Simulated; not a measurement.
Defect migration in zinc-blende AlP: interstitial Na, charge state +1. Calculation: PBE, PAW (plane waves to 420 eV).

Cell of 64 host sites held at the relaxed PBE lattice; a 2×2×2 k-point mesh shifted by half a step; Fermi-Dirac width 0.01 eV, spin-restricted; finite-size errors left in. Energies are static. The charge state is imposed; whether it is stable for some Fermi level was not computed. Sites that were not tried may lie lower. The start lies 0.047 eV above the lowest site run (PBE).

Barriers: single points on a 3×3×3 k-point mesh shifted by half a step at the bands' geometries.

Relaxed starting cell (atoms counted from 1):

```xyz
65
Lattice="11.0165 0.0000 0.0000 0.0000 11.0165 0.0000 0.0000 0.0000 11.0165" Properties=species:S:1:pos:R:3 pbc="T T T"
Al    -0.0084    -0.0103     0.0006
Al    -0.0505    -0.0540     5.5632
Al    -0.0504     5.5531    -0.0424
Al    -0.0093     5.5095     5.5200
Al     5.5571    -0.0550    -0.0431
Al     5.5114    -0.0120     5.5204
Al     5.5125     5.5092     0.0000
Al     5.5550     5.5508     5.5632
P      1.3194     1.3151     4.1936
P      1.3595     1.3565     9.6251
P      1.3596     6.9009     4.1539
P      1.3765     6.8896     9.6365
P      6.9045     1.3555     4.1544
P      6.8939     1.3727     9.6360
P      6.8936     6.8886     4.1365
P      6.8861     6.8825     9.6444
Al    -0.1016     2.7505     2.7615
Al    -0.0136     2.7503     8.2685
Al    -0.0132     8.2578     2.7608
Al    -0.0064     8.2578     8.2686
Al     5.6092     2.7490     2.7606
Al     5.5200     2.7484     8.2689
Al     5.5205     8.2556     2.7603
Al     5.5122     8.2570     8.2688
P      1.3196     4.1829     1.3267
P      1.3588     4.1426     6.9112
P      1.3592     9.6137     1.3671
P      1.3768     9.6258     6.9008
P      6.9052     4.1421     1.3667
P      6.8937     4.1254     6.9020
P      6.8938     9.6248     1.3854
P      6.8854     9.6327     6.8936
Al     2.7534    -0.1074     2.7600
Al     2.7528    -0.0171     8.2685
Al     2.7520     5.6043     2.7601
Al     2.7514     5.5156     8.2681
Al     8.2612    -0.0170     2.7604
Al     8.2614    -0.0096     8.2681
Al     8.2615     5.5165     2.7594
Al     8.2618     5.5094     8.2696
P      4.1881     1.3147     1.3266
P      4.1463     1.3563     6.9127
P      4.1450     6.9013     1.3669
P      4.1286     6.8892     6.9015
P      9.6176     1.3573     1.3686
P      9.6293     1.3736     6.9009
P      9.6293     6.8909     1.3845
P      9.6359     6.8829     6.8938
Al     2.7538     2.7483    -0.0954
Al     2.7518     2.7480     5.6158
Al     2.7521     8.2582    -0.0071
Al     2.7523     8.2566     5.5282
Al     8.2612     2.7485    -0.0069
Al     8.2601     2.7488     5.5281
Al     8.2612     8.2583     0.0017
Al     8.2599     8.2572     5.5202
P      4.1857     4.1821     4.1937
P      4.1453     4.1424     9.6244
P      4.1458     9.6116     4.1531
P      4.1286     9.6249     9.6358
P      9.6156     4.1420     4.1532
P      9.6290     4.1252     9.6368
P      9.6277     9.6244     4.1367
P      9.6361     9.6327     9.6435
Na     2.7541     2.7479     2.7589
```
Cell charge +1.

End state 1 differs by these moves (Å; atoms that move under 0.08 Å are left out):

```
atom  element     Δx     Δy     Δz
----  -------  -----  -----  -----
1          Al  -0.12  -0.12  -0.11
8          Al  -0.05  -0.05  -0.05
9           P   0.06   0.06  -0.05
17         Al  -0.02   0.12   0.12
21         Al  -0.10   0.01   0.01
25          P   0.06  -0.05   0.05
33         Al   0.12  -0.02   0.12
35         Al   0.01  -0.10   0.01
41          P  -0.05   0.06   0.06
49         Al   0.12   0.12  -0.02
50         Al   0.01   0.01  -0.10
57          P  -0.06  -0.06  -0.06
58          P   0.06   0.06  -0.05
59          P   0.06  -0.05   0.06
61          P  -0.05   0.06   0.06
64          P  -0.07  -0.07  -0.08
65         Na  -1.38  -1.38  -1.38
```

Give the forward and backward barriers to end state 1 at the level PBE, PAW.

forward 0.99 eV, backward 1.04 eV; at the saddle point atom 65 has neighbours 3 Al at 2.55; 3 P at 2.44 Å. The saddle point's order was not checked, and it lies on a symmetry element of the cell, where a band can be held.
